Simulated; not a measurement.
Functionals compared on the (322) surface of fcc La in its 1x1 cell, outermost plane spacing 0.64 Å in the ideal cut, in the program (plane waves, PAW). The structure was relaxed with PBE; the other rows are single points on it, each with its references at the same level. Cutoff 420 eV (500 eV for r2SCAN).

Set-up: 17 atoms, 10.3 Å thick at the start (thin: gaps and levels are the slab's own); mesh 10x3x1; 0.1 eV smearing; dipole correction on; all atoms relaxed; symmetry of the start imposed; no spin, no spin-orbit, no U. These notes are the PBE run's.

```tsv
functional	surface energy (J/m²)	work function of the top face (eV)	rough cost of the single point
PBE	0.76	3.08	–
LDA	0.90	3.29	roughly 6 core-minutes
PBEsol	(withheld)	(withheld)	around 5 core-minutes (rough)
RPBE	0.67	2.96	about 6 core-minutes (a rough figure)
r2SCAN	0.79	3.11	roughly 11 core-minutes
```

### Question
Fill in the missing entries.

### Answer

- PBEsol, surface energy (J/m²): 0.86
- PBEsol, work function of the top face (eV): 3.14

The program is an electronic-structure code.
